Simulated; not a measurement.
**What B on a P site, symmetric start does to InP**

Base system: a 16-atom supercell of InP in the zinc blende structure (space group F-43m, No. 216; a = 5.9595 Å) at its relaxed geometry.

It is then changed as follows: a neutral B on a P site, symmetric start, atoms relaxed at fixed cell.

Computed with PBE/PAW, scalar-relativistic without spin-orbit coupling. Γ-centred 4×4×4 mesh, Fermi–Dirac width 0.01 eV.

```tsv
quantity	base	changed	shift
energy gained by relaxation	–	0.49 eV	–
largest displacement of a host atom from its site in the perfect cell	–	0.21 Å	–
mean distance from the defect site to its nearest host atoms	2.58 Å	2.37 Å	-0.21 Å
```

Final structure:

```
In8BP7
1.0
    0.00000     5.95953     5.95953
    5.95953     0.00000     5.95953
    5.95953     5.95953     0.00000
B P In
1 7 8
Cartesian
  4.46965   4.46965   4.46965
  7.44942   7.44942   4.49912
  7.44942   4.49912   7.44942
 10.39971   7.44942   7.44942
  4.49912   7.44942   7.44942
  7.44942  10.39971   7.44942
  7.44942   7.44942  10.39971
 10.42918  10.42918  10.42918
  0.01110   0.01110   0.01110
  2.96867   2.96867   0.01110
  2.96867   0.01110   2.96867
  5.83946   3.09984   3.09984
  0.01110   2.96867   2.96867
  3.09984   5.83946   3.09984
  3.09984   3.09984   5.83946
  5.83946   5.83946   5.83946
```

Other magnetic orders, which the real material may have, were not ruled out. In so small a cell the defect repeats every few ångströms: this is an ordered compound, not a dilute defect. A case with no gap was solved on a k-mesh chosen for an insulator, which is coarse for it. The defect started on the symmetric site and kept its symmetry, so it may sit on a saddle. The defect cell is spin-polarised and ends with 0.3 μB, a fractional moment that hangs on the mesh and smearing.
